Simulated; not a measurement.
**BN (Fmm2, No. 42, 2 atoms in the cell; start mp-685145; a measured phase of this formula has another space group): properties by level of theory**

```csv
level (code),cohesive energy (eV/atom),band gap (eV)
r²SCAN+rVV10,6.96,3.89
HSE06,6.90,?
PBE0,?,6.21
```

Task: Fill in the missing entries.

Result: 
- HSE06, band gap (eV): 5.47
- PBE0, cohesive energy (eV/atom): 6.88

Computed values are for a static lattice.  HSE06, PBE0: the relaxation could not lower the start's symmetry, so the cell can be a saddle point above a distorted one. Each level is taken at its own relaxed cell. Cutoffs and k meshes differ between the levels. The program's density-functional and Hartree–Fock values are scalar-relativistic unless marked +SOC, with PAW data made under PBE.

Caveats: the relaxation could not lower the start's symmetry, so the cell can be a saddle point above a distorted one (r²SCAN+rVV10, HSE06, PBE0). The program's density-functional and Hartree–Fock values are scalar-relativistic unless marked +SOC, with PAW data made under PBE.

Unless a cell is named, each level is at its own relaxed cell (r²SCAN+rVV10 8.91, HSE06 10.98, PBE0 10.98 Å³/atom). The crystal is a stack of flat BN sheets. HSE06 and PBE0 were run without a dispersion term, so their sheets lie too far apart (4.07 Å, against 3.29 Å with r²SCAN+rVV10), and their gaps and cohesive energies belong to these swollen cells.

Free atoms are spin-polarised, in the lowest state found; at levels without +SOC their spin–orbit coupling is left out.

A start named mp-… is a Materials Project structure, which need not be a measured phase.
